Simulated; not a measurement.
# Ru: uniaxial strain ε_xx = +1.50 %

Start from Ru in the hcp (Mg type) structure (space group P6_3/mmc, No. 194; a = 2.722 Å, c = 4.294 Å; relaxed with 0.1 eV smearing). Axes: x lies along a and z along c of the hexagonal cell.

One thing is altered: uniaxial strain ε_xx = +1.50 %, all other strain components held at zero, atoms relaxed at fixed cell.

Method: PBE (plane waves to 420 eV, PAW, without spin-orbit coupling). k-mesh 24×24×14 (Γ-centred); smearing 0.1 eV (Fermi–Dirac).

```json
[
 {"quantity": "volume per atom", "base": "13.78 Å³", "changed": "13.98 Å³", "shift": "+0.207 Å³"},
 {"quantity": "shortest interatomic distance", "base": "2.661 Å", "changed": "2.664 Å", "shift": "+0.003 Å"},
 {"quantity": "energy relative to the base (free energy F)", "base": "0 meV/atom", "changed": "+5.2 meV/atom", "shift": "+5.2 meV/atom"},
 {"quantity": "pressure (mean of the normal stresses, compression positive)", "base": "0.0 GPa", "changed": "-4.3 GPa", "shift": "-4.3 GPa"},
 {"quantity": "band gap", "base": "zero", "changed": "zero", "shift": "–"},
 {"quantity": "stress (xx, yy, zz, yz, xz, xy; compression positive)", "base": "–", "changed": "(-7.9, -2.6, -2.5, 0.0, 0.0, 0.0) GPa", "shift": "–"}
]
```

Stability against distortions was not tested. All final runs are without spin polarisation.

The program is a quantum-chemistry and plane-wave code.
